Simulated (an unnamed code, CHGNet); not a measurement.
For PbI2 (R-3m, No. 166), the machine-learned potential CHGNet-r²SCAN (trained on r²SCAN data) gives:

lattice constant a: 4.615 Å
lattice parameter c: 22.206 Å

**Question.** What does r²SCAN+rVV10 (PAW; the unnamed code) give for the same quantities?

**Answer.** 
- lattice constant a: 4.561 Å (drops by 1.2 %)
- lattice parameter c: 21.282 Å (decreases by 4.2 %)

Changes are worked out from the printed values.

Unless a cell is named, each level is at its own relaxed cell (CHGNet-r²SCAN 45.50, r²SCAN+rVV10 42.60 Å³/atom).

Levels without +SOC leave out spin–orbit coupling, which shifts energies and cells of such heavy elements.

The unnamed code's density-functional and Hartree–Fock values are scalar-relativistic unless marked +SOC, with PAW data made under PBE.
